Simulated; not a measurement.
## What x(Ca) = 0.5, 10 atoms, Fm-3m does to SrTiO3

Consider SrTiO$_{3}$ in the cubic perovskite structure (space group Pm-3m, No. 221; a = 3.907 Å).

The other end (x = 1) is CaTiO3 in the cubic perovskite structure (space group Pm-3m, No. 221; a model cell): 11.43 Å³/atom, gap 2.33 eV.

One thing is altered: a fraction x = 0.5 of the Sr sites is given to Ca, ordered in a cell of 10 atoms (starting symmetry Fm-3m) and fully relaxed.

Method: r2SCAN (PAW, no SOC). Γ-centred 8×8×8 mesh, Fermi–Dirac width 0.05 eV, for the changed cell.

Volume per atom: 11.68 Å³ (base 11.93 Å³)
Density: 4.54 g/cm³ (base 5.11 g/cm³)
Band gap: 2.29 eV (base 2.26 eV)
Gap character (in this cell's own zone, which can be folded): direct at Γ
Mixing energy: +3 meV/atom
Deviation of the volume from the linear (Vegard-type) interpolation: 0.0 %
Bowing parameter b of this ordering, from Eg = [1−x] Eg[0] + x Eg[1] − b x [1−x]: 0.0 eV

Cost of the whole job for the changed cell (relaxation, final SCF and bands): roughly 70 core-seconds.

Each cell is one ordered arrangement of few atoms, which overstates ordering effects compared with a random alloy. No phonon test of stability was made. The final runs are not spin-polarised. Many cubic perovskites are stable only at high temperature; tilts and polar distortions were not tested. k-point labels follow each cell's own Brillouin zone.
